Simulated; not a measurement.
## How the band gap of Ta2O5 (C2/m, No. 12, 7 atoms in the cell; start mp-1179062) moves with the method

No measured value is used here.

```
level (code)                                      value (eV)  cell (Å³/atom)
-------------------------------------------  ---------------  --------------
LDA                                            3.06           16.53
PBEsol+SOC                          3.20 (indirect)           17.91
r²SCAN+SOC                          3.70 (indirect)           17.91
r²SCAN+rVV10                                   2.58           13.30
dielectric-dependent PBEsol hybrid             5.58           17.91
HSE06+SOC                           4.72 (indirect)           17.91
PBE0                                           5.50           17.91
```

Computed values are for a static lattice. Levels without +SOC have no spin–orbit coupling; where heavier elements are present it shifts gaps, mostly down, and can invert bands.  Values are at the PBEsol cell; LDA at the level's own relaxed cell; r²SCAN+rVV10 at the level's own relaxed cell. Under r²SCAN+rVV10 this open structure collapsed to a much denser one (13.30 against 17.91 Å³/atom), so its gap belongs to a different geometry and doesn't show the functional's effect alone. The LDA cell is also denser than the PBEsol one, so that gap too mixes the effects of cell and functional. Cutoffs and k meshes differ between the levels. The program's density-functional and Hartree–Fock values are scalar-relativistic unless marked +SOC, with PAW data made under PBE.

A start named mp-… is a Materials Project structure, which need not be a measured phase.

The program is an electronic-structure code.
